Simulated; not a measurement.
A geometry from early in the relaxation of the (22-41) surface of hcp Re in its 1x1 cell, outermost plane spacing 0.34 Å in the ideal cut.

```yaml
crystal:
  lattice:
    - [4.80769, 0.00000, 0.00000]
    - [2.40385, 9.06889, 0.00000]
    - [0.00000, 0.00000, 26.50000]
  atoms:
    - { symbol: Re, position: [0.40498, 0.87589, 0.31303] }
    - { symbol: Re, position: [0.82925, 0.63469, 0.32338] }
    - { symbol: Re, position: [0.65597, 0.39277, 0.33582] }
    - { symbol: Re, position: [0.08693, 0.14243, 0.34657] }
    - { symbol: Re, position: [0.87483, 0.89931, 0.35549] }
    - { symbol: Re, position: [0.34483, 0.65815, 0.36794] }
    - { symbol: Re, position: [0.11978, 0.41347, 0.38088] }
    - { symbol: Re, position: [0.58898, 0.16927, 0.39440] }
    - { symbol: Re, position: [0.36989, 0.92473, 0.40842] }
    - { symbol: Re, position: [0.82594, 0.68182, 0.42091] }
    - { symbol: Re, position: [0.61642, 0.43585, 0.43416] }
    - { symbol: Re, position: [0.07269, 0.19174, 0.44762] }
    - { symbol: Re, position: [0.85803, 0.94792, 0.46034] }
    - { symbol: Re, position: [0.31664, 0.70372, 0.47343] }
    - { symbol: Re, position: [0.10214, 0.45964, 0.48651] }
    - { symbol: Re, position: [0.55943, 0.21577, 0.50000] }
    - { symbol: Re, position: [0.34607, 0.97183, 0.51348] }
    - { symbol: Re, position: [0.80459, 0.72782, 0.52656] }
    - { symbol: Re, position: [0.59023, 0.48356, 0.53966] }
    - { symbol: Re, position: [0.04868, 0.23977, 0.55237] }
    - { symbol: Re, position: [0.83651, 0.99563, 0.56584] }
    - { symbol: Re, position: [0.29201, 0.74968, 0.57909] }
    - { symbol: Re, position: [0.07888, 0.50678, 0.59157] }
    - { symbol: Re, position: [0.54252, 0.26226, 0.60559] }
    - { symbol: Re, position: [0.31750, 0.01803, 0.61912] }
    - { symbol: Re, position: [0.78728, 0.77334, 0.63206] }
    - { symbol: Re, position: [0.55845, 0.53222, 0.64452] }
    - { symbol: Re, position: [0.01363, 0.28903, 0.65344] }
    - { symbol: Re, position: [0.83288, 0.03875, 0.66418] }
    - { symbol: Re, position: [0.24816, 0.79684, 0.67662] }
    - { symbol: Re, position: [0.06507, 0.55561, 0.68697] }
```

Set-up: 31 atoms, 10.3 Å thick at the start (thin: gaps and levels are the slab's own); mesh 8x4x1; 0.1 eV smearing; dipole correction on; one frame; no symmetry held; no spin, no spin-orbit, no U.

Question: Which of the free atoms feel forces over three tenths of the largest in PBE, and what are they?

Answer: 

```json
[
 {"atom": "Re31", "Fx (eV/Å)": "0.49", "Fy": "-0.40", "Fz": "-0.14"},
 {"atom": "Re1", "Fx (eV/Å)": "0.49", "Fy": "0.40", "Fz": "0.13"},
 {"atom": "Re27", "Fx (eV/Å)": "-0.61", "Fy": "-0.02", "Fz": "0.07"},
 {"atom": "Re5", "Fx (eV/Å)": "-0.61", "Fy": "0.02", "Fz": "-0.07"},
 {"atom": "Re9", "Fx (eV/Å)": "0.20", "Fy": "-0.12", "Fz": "0.52"},
 {"atom": "Re23", "Fx (eV/Å)": "0.20", "Fy": "0.12", "Fz": "-0.52"},
 {"atom": "Re4", "Fx (eV/Å)": "-0.37", "Fy": "0.09", "Fz": "0.39"},
 {"atom": "Re28", "Fx (eV/Å)": "-0.38", "Fy": "-0.08", "Fz": "-0.39"},
 {"atom": "Re29", "Fx (eV/Å)": "0.38", "Fy": "0.08", "Fz": "-0.36"},
 {"atom": "Re3", "Fx (eV/Å)": "0.38", "Fy": "-0.08", "Fz": "0.36"},
 {"atom": "Re8", "Fx (eV/Å)": "0.11", "Fy": "-0.12", "Fz": "-0.30"},
 {"atom": "Re24", "Fx (eV/Å)": "0.11", "Fy": "0.12", "Fz": "0.30"},
 {"atom": "Re2", "Fx (eV/Å)": "-0.24", "Fy": "-0.05", "Fz": "0.22"},
 {"atom": "Re30", "Fx (eV/Å)": "-0.24", "Fy": "0.05", "Fz": "-0.22"},
 {"atom": "Re7", "Fx (eV/Å)": "-0.05", "Fy": "-0.22", "Fz": "-0.18"},
 {"atom": "Re10", "Fx (eV/Å)": "-0.05", "Fy": "-0.03", "Fz": "0.28"},
 {"atom": "Re22", "Fx (eV/Å)": "-0.06", "Fy": "0.03", "Fz": "-0.28"},
 {"atom": "Re25", "Fx (eV/Å)": "-0.05", "Fy": "0.22", "Fz": "0.19"},
 {"atom": "Re11", "Fx (eV/Å)": "0.14", "Fy": "-0.11", "Fz": "0.11"},
 {"atom": "Re21", "Fx (eV/Å)": "0.14", "Fy": "0.11", "Fz": "-0.11"}
]
```
